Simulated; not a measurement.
## LaN (model structure, started from the zincblende type, F-43m, No. 216, 2 atoms in the cell)

Computed with HSE06 form with 50 % exact exchange (PAW).

Run with plane-wave cutoff 460 eV, 8×8×8 k mesh, Fermi–Dirac smearing 0.01 eV, scalar-relativistic PAW data made under PBE.

Cell (relaxed with PBEsol):

```cif
data_LaN
_chemical_formula_sum 'N1 La1'
_space_group_name_H-M_alt 'P 1'
_space_group_IT_number 1
_cell_length_a 3.92193
_cell_length_b 3.92193
_cell_length_c 3.92193
_cell_angle_alpha 60.000
_cell_angle_beta 60.000
_cell_angle_gamma 60.000
loop_
_space_group_symop_operation_xyz
  'x, y, z'
loop_
_atom_site_label
_atom_site_type_symbol
_atom_site_fract_x
_atom_site_fract_y
_atom_site_fract_z
_atom_site_occupancy
N1 N 0.75000 0.75000 0.75000 1
La1 La 0.00000 0.00000 0.00000 1
```

```json
{
 "band_gap": "3.25 eV (on the SCF k mesh)",
 "smallest_direct_gap_on_the_k_points_sampled": "4.29 eV",
 "Γ–Γ gap": "5.77 eV"
}
```

Note: the relaxation could raise the start's symmetry but not lower it, so the cell can be a saddle point; cell and atoms aren't relaxed at this level (pressure 1.4 GPa).

Spin–orbit coupling is not included.

Static lattice: no zero-point or thermal effects.

Cost on a shared machine: roughly 3.0 core-minutes.

A model structure was made by putting elements into a prototype or built by hand; it is no filed structure, need not be a known phase, and can be a saddle point held by its symmetry.
